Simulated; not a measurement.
Mo_Ta in metastable rock-salt TaN

Level of theory: PBE, PAW (plane waves to 420 eV). A 2×2×2 supercell of 64 sites was used; the energies come from a 4×4×4 shifted sampling of its zone. The relaxation kept the symmetry of the starting site. Site at the start: the Ta site. These values are not converged in cell size to better than tenths of an eV.  Spin–orbit coupling is left out, which matters for these heavy elements. Each state is the lowest found from its start.

```tsv
charge	moment (μB)	point group	largest move off a lattice site (Å)	above the lowest spin state (eV)
0	quenched	Oh	0.02	0.00
0	quenched	Oh	0.02	0.00
```

Point groups are those of the whole cell at tolerances of 0.03 and 0.1 Å ("near" where only the looser one holds); none is given for unsettled states.

Starting moments that weren't kept: charge 0 began with 1 μB and ended with 0.0; charge 0 began with 3 μB and ended with 0.0.

All states together cost around 28 core-minutes (rough).
